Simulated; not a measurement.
Start of a relaxation of hcp Zr (0 0 1) on wurtzite GaN (0 0 1) (film strained to the substrate, faces as cut), prepared with a machine-learned potential:

```xyz
16
Lattice="3.2185 0.0000 0.0468 1.6092 2.7873 0.0374 -1.2090 -0.7908 26.3064" Properties=species:S:1:pos:R:3 pbc="T T T"
Ga     3.5540     2.0252     0.9864
Ga     1.8023     1.0038     3.6737
N      3.4220     1.9372     3.1170
N      1.7608     0.9827     5.6492
Ga     3.3605     1.9078     6.3111
Ga     1.7142     0.9640     8.8882
N      3.3321     1.8964     8.2810
N      1.6996     0.9603    10.8692
Ga     3.3020     1.8875    11.5137
Ga     1.6745     0.9539    14.1087
N      3.2910     1.8851    13.4947
N      1.6389     0.9411    16.0649
Zr     3.2157     1.8727    17.2057
Zr     1.3516     0.8239    19.9197
Zr     2.7999     1.7220    22.5285
Zr     0.8634     0.5877    25.0798
```

Level of theory: PBE (plane waves to 420 eV, PAW). Scalar-relativistic, without spin–orbit coupling; the runs are not spin-polarised. Its k-point mesh 11×11×1, Fermi–Dirac width 0.05 eV.

Held fixed: cell quantities a, b, gamma; free forces relaxed under 0.04 eV/Å.

Problem. What does it relax into, and how much energy is released?

Solution. The energy falls by 0.284 eV, and the end has space group Cm.

```xyz
16
Lattice="3.2180 -0.0002 0.0708 1.6086 2.7870 0.0707 -1.0107 -0.5892 26.1866" Properties=species:S:1:pos:R:3 pbc="T T T"
Ga     3.6370     2.1371     1.0685
Ga     1.9695     1.1743     3.6359
N      3.5922     2.1112     3.0542
N      1.9243     1.1481     5.6209
Ga     3.5189     2.0688     6.3054
Ga     1.8507     1.1054     8.8783
N      3.4737     2.0425     8.2878
N      1.8057     1.0794    10.8603
Ga     3.4005     2.0001    11.5451
Ga     1.7333     1.0374    14.1193
N      3.3561     1.9744    13.5287
N      1.6806     1.0068    16.0910
Zr     3.2683     1.9233    17.1236
Zr     1.1599     0.7037    19.8554
Zr     2.7400     1.6154    22.4412
Zr     1.0706     0.6508    24.9917
```
